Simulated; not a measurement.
**Response to strain in Pt**

Base system: Pt in the fcc (Cu type) structure (space group Fm-3m, No. 225; a = 3.9721 Å; relaxed with 0.1 eV smearing). Axes: x, y, z lie along the cube axes.

Strains are applied to the cell and any free atomic positions relax; under biaxial strain the out-of-plane vector relaxes too.

Level of theory: PBE (PAW, without spin-orbit coupling).

Candidates:
(a) biaxial strain +3.00 %, plane normal [001], relaxed out of plane
(b) biaxial strain −1.00 %, plane normal [001], relaxed out of plane
(c) biaxial strain −2.00 %, plane normal [001], relaxed out of plane

Notes on the quantities. in-plane stress: mean in-plane stress (compression positive).

Q: Order them by in-plane stress, lowest first.

A: (a) biaxial strain +3.00 %, plane normal [001], relaxed out of plane (-4.6 GPa), (b) biaxial strain −1.00 %, plane normal [001], relaxed out of plane (+2.4 GPa), (c) biaxial strain −2.00 %, plane normal [001], relaxed out of plane (+5.3 GPa)

Whether these cells are dynamically stable was not tested. The final runs are not spin-polarised.
